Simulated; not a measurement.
A computed series for P: response to strain

The reference is P in the black-P type structure (space group Cmce, No. 64; a = 3.3022 Å, b = 10.6908 Å, c = 4.4667 Å; layered, stacked along the Cartesian y axis). Axes: x, y, z lie along a, b, c of the conventional cell.

Strains are applied to the cell and any free atomic positions relax; under biaxial strain the out-of-plane vector relaxes too.

Calculations: unnamed code, r2SCAN+rVV10, PAW, cutoff 500 eV, no spin-orbit coupling.

Notes on the quantities. pressure: mean of the normal stresses; band gap: uncertain: the edges found look like a band crossing or inverted bands; the base alone.

```json
[
 {"variant": "base", "volume per atom": "19.71 Å³", "pressure": "0.0 GPa", "space group": "Cmce (No. 64)", "band gap": "under 0.05 eV"},
 {"variant": "biaxial strain −3.48 %, plane normal [001]", "volume per atom": "18.75 Å³", "pressure": "3.3 GPa", "space group": "Cmce (No. 64)", "band gap": "zero"},
 {"variant": "biaxial strain −2.64 %, plane normal [001]", "volume per atom": "…", "pressure": "2.4 GPa", "space group": "Cmce (No. 64)", "band gap": "zero"},
 {"variant": "biaxial strain −0.56 %, plane normal [001]", "volume per atom": "19.56 Å³", "pressure": "…", "space group": "Cmce (No. 64)", "band gap": "zero"},
 {"variant": "biaxial strain +0.48 %, plane normal [001]", "volume per atom": "19.84 Å³", "pressure": "-0.4 GPa", "space group": "Cmce (No. 64)", "band gap": "zero"},
 {"variant": "isotropic strain −1.65 %", "volume per atom": "18.75 Å³", "pressure": "2.4 GPa", "space group": "Cmce (No. 64)", "band gap": "zero"},
 {"variant": "isotropic strain +1.08 %", "volume per atom": "20.36 Å³", "pressure": "-13.5 kbar", "space group": "Cmce (No. 64)", "band gap": "0.18 eV"},
 {"variant": "uniaxial strain ε_yy = −2.24 %", "volume per atom": "19.27 Å³", "pressure": "0.5 GPa", "space group": "Cmce (No. 64)", "band gap": "zero"},
 {"variant": "tensor shear ε_yz = +0.69 %", "volume per atom": "19.71 Å³", "pressure": "0.1 kbar", "space group": "C2/m (No. 12)", "band gap": "under 0.05 eV"},
 {"variant": "tensor shear ε_xy = −0.63 %", "volume per atom": "19.71 Å³", "pressure": "0.0 kbar", "space group": "P2_1/c (No. 14)", "band gap": "under 0.05 eV"}
]
```

Q: What belongs in the blanks?

A: 
- biaxial strain −2.64 %, plane normal [001], volume per atom: 18.99 Å³
- biaxial strain −0.56 %, plane normal [001], pressure: 0.5 GPa

A case with no gap was solved on a k-mesh chosen for an insulator, which is coarse for it. Relaxations started from symmetric cells, and stability against distortions was not tested. A zero or small gap at this level can be the functional's error rather than a property of the material.
